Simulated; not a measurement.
Step 1 of the relaxation of Cr on the C site in diamond, charge 0: positions (Å) and forces (eV/Å). All values below come from PBE, PAW (plane waves to 420 eV). 2×2×2 shifted k-points, spin-polarised from a moment of 2 μB. The relaxation began from the geometry relaxed at the charge before, with small random moves.

```
64
Lattice="7.1431 0.0000 0.0000 0.0000 7.1431 0.0000 0.0000 0.0000 7.1431" Properties=species:S:1:pos:R:3:forces:R:3 pbc="T T T"
Cr    -0.0193     0.0080    -0.0289    0.8988    0.5330    0.5145
C      0.0222     1.8148     1.7825   -0.0113   -0.0073    1.2867
C      1.0553     1.0318     1.0469   -1.1112   -0.7867   -1.7262
C      0.8787     2.6811     2.7243    0.4847    0.7084   -1.4914
C      1.8264    -0.0052     1.7967   -0.5151    0.6932    0.7563
C      1.7974     1.7892    -0.0110    0.7906    1.1809    0.7615
C      2.6666     0.9018     2.7011    1.4903   -0.6184   -0.3554
C      2.6860     2.7303     0.8710    0.3466   -1.4460    0.3587
C      0.0257    -0.0034     3.5441   -1.1304    0.8332    0.6754
C     -0.0229     1.8274     5.3575    0.8194   -0.0510   -1.2884
C      0.8661     0.9081     4.4767    0.7872   -0.4656   -1.0352
C      0.9278     2.6814     6.2507   -1.6968    0.4710    0.1416
C      1.7890    -0.0068     5.3024    0.2158   -0.2921    1.0232
C      1.7894     1.7950     3.5716   -0.6661   -0.1412    0.7956
C      2.6523     0.8952     6.2301    1.1609   -0.5985    0.7429
C      2.6780     2.6839     4.4621    0.2250    0.0477    0.0856
C     -0.0214     3.5962    -0.0185    1.7189   -0.8929    0.8222
C     -0.0105     5.3679     1.8277   -0.6605   -0.8605   -1.1680
C      0.8583     4.4678     0.9040    1.0231    0.1229   -0.6778
C      0.8871     6.2594     2.6480    0.7080   -0.0143    1.3508
C      1.7873     3.5785     1.7808   -0.6289    0.1709    0.3979
C      1.8085     5.3179    -0.0426    0.0450    0.5459    1.8377
C      2.6812     4.4711     2.6800   -0.1003   -0.0583   -0.2556
C      2.6829     6.2358     0.9187    0.0249    0.7351   -1.1657
C      0.0010     3.5720     3.5685   -0.6555   -0.5048   -0.3116
C      0.0235     5.3163     5.2918   -0.1247    0.2055    1.3756
C      0.8790     4.4176     4.4315    0.7529    1.1460    0.0931
C      1.0217     6.0893     6.1178   -0.0470    0.8215   -0.8512
C      1.7927     3.5740     5.3533    0.2974   -0.1670   -0.0172
C      1.7918     5.3660     3.5663   -0.5300   -0.7637   -0.7314
C      2.7124     4.4850     6.2630   -0.4176   -1.7681   -0.8912
C      2.6681     6.2534     4.4306    0.9790    0.2865    0.4904
C      3.5648     0.0013     0.0337   -0.0282   -0.0037   -1.2749
C      3.5839     1.7932     1.7853   -0.7843    0.4383    0.3031
C      4.4673     0.9191     0.9169   -0.5099   -1.0422   -1.0025
C      4.4654     2.6781     2.6755    0.2255    0.3696    0.0950
C      5.3383    -0.0369     1.7927   -0.9100    1.5965    1.3147
C      5.3168     1.8388    -0.0036    0.8480   -0.5609   -0.2738
C      6.2392     0.8903     2.6508    0.7025   -0.2675    0.5865
C      6.2855     2.7055     0.8973   -1.5085   -0.2219   -0.8272
C      3.5736     0.0048     3.5761   -0.7690   -0.3667   -0.5980
C      3.5733     1.7900     5.3603   -0.7337   -0.2611   -0.7927
C      4.4202     0.8869     4.4201    1.2209    0.4024    1.0824
C      4.4496     2.6887     6.2210   -0.2149    0.7846    1.4871
C      5.3507     0.0527     5.3212   -0.9969   -1.5124    0.0573
C      5.3602     1.7873     3.5675   -0.4159   -0.3913   -0.7386
C      6.1107     1.0516     6.0909   -0.5262    0.2364    1.4522
C      6.2577     2.6675     4.4433   -0.2668    1.5243    0.0114
C      3.5712     3.5784     0.0030   -0.1449    0.2985   -1.0818
C      3.5714     5.3665     1.7886   -0.1628   -0.7388    0.3896
C      4.4231     4.4608     0.8649    1.2020   -0.7033    1.3339
C      4.4598     6.2339     2.7208   -0.5717    0.9652   -1.0001
C      5.3580     3.5766     1.7840   -0.1829    0.1284   -0.0601
C      5.3411     5.3286     0.0470   -0.5157   -0.0929   -2.1339
C      6.2338     4.4715     2.6835    0.7123   -0.5387    0.6920
C      6.0945     6.1434     1.0142    1.0646   -1.0021    0.3662
C      3.5696     3.5748     3.5696    0.1873   -0.0159   -0.0008
C      3.5801     5.3581     5.3531   -0.2585    0.2992    0.0068
C      4.4664     4.4670     4.4651    0.1159   -0.0742    0.0317
C      4.4518     6.2271     6.2566    0.7175    1.6270    0.2143
C      5.3620     3.5765     5.3537   -0.0552   -0.2109   -0.3869
C      5.3551     5.3578     3.5782    0.2354    0.1879    0.5660
C      6.2846     4.4523     6.2339   -1.5481    0.4989    0.1750
C      6.2778     6.2699     4.4816   -0.6009   -0.4181   -1.5375
```

The cell's energy here lies 1.16 eV above the relaxed end, reached after 5 steps.
